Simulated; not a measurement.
**A computed series for MoSe2: pressure series**

Take MoSe2 in the 2H-MoS2 type structure (space group P6_3/mmc, No. 194; a = 3.305 Å, c = 13.096 Å; layered, stacked along the Cartesian z axis) as the base.

Cell and atoms are relaxed at each pressure.

Level of theory: r2SCAN+rVV10, PAW, cutoff 500 eV, without spin-orbit coupling.

Notes on the quantities. enthalpy: H = E + PV relative to the base's energy.

```csv
case,enthalpy,band gap,lattice parameter a,c/a ratio
base,–,0.98 eV,3.305 Å,3.962
pressure −1 GPa,-0.13 eV/atom,1.10 eV,3.317 Å,4.051
pressure 1.8 GPa,+0.23 eV/atom,0.85 eV,3.286 Å,3.881
pressure 4.2 GPa,+0.52 eV/atom,0.73 eV,3.263 Å,3.826
pressure 9 GPa,+1.08 eV/atom,0.56 eV,3.222 Å,3.773
pressure 18 GPa,+2.07 eV/atom,0.31 eV,3.158 Å,3.737
pressure 30 GPa,+3.29 eV/atom,zero,3.089 Å,3.729
pressure 45 GPa,+4.73 eV/atom,zero,3.020 Å,3.733
pressure 60 GPa,+6.08 eV/atom,zero,2.962 Å,3.747
```

A case with no gap was solved on a k-mesh chosen for an insulator, which is coarse for it. Load acts through the strain it causes; cell and atoms are relaxed under it. Stability against distortions was not tested. No other phases were tried under pressure. All final runs are without spin polarisation. Gaps under 0.05 eV, about the width of the smearing, are given as zero. A zero or small gap of MoSe2 under pressure 30 GPa, MoSe2 under pressure 45 GPa and MoSe2 under pressure 60 GPa can be the functional's error rather than a property of the material.
